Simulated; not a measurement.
**Hypothetical CsCl type NbP, pressure series**

The reference is NbP in the CsCl type structure (space group Pm-3m, No. 221; a = 3.0792 Å; a hypothetical phase, not in the database extracts checked).

Cell and atoms are relaxed at each pressure.

Computed with an electronic-structure code, PBEsol, PAW, cutoff 420 eV, no spin-orbit coupling.

| case | shortest interatomic distance | density |
|---|---|---|
| base | 2.667 Å | 7.05 g/cm³ |
| pressure −2 GPa | 2.675 Å | 6.98 g/cm³ |
| pressure −1 GPa | 2.671 Å | 7.01 g/cm³ |
| pressure 0.3 GPa | 2.665 Å | (withheld) |
| pressure 0.7 GPa | 2.664 Å | 7.07 g/cm³ |
| pressure 1.5 GPa | 2.660 Å | 7.10 g/cm³ |
| pressure 3 GPa | 2.654 Å | 7.14 g/cm³ |
| pressure 5 GPa | 2.646 Å | 7.21 g/cm³ |
| pressure 7.5 GPa | 2.637 Å | 7.29 g/cm³ |
| pressure 10 GPa | 2.628 Å | 7.36 g/cm³ |

Question: Fill in the withheld entries from the trend.

Answer: 
- pressure 0.3 GPa, density: 7.06 g/cm³

Load acts through the strain it causes; cell and atoms are relaxed under it. No phonon test of stability was made. No other phases were tried under pressure. All final runs are without spin polarisation.
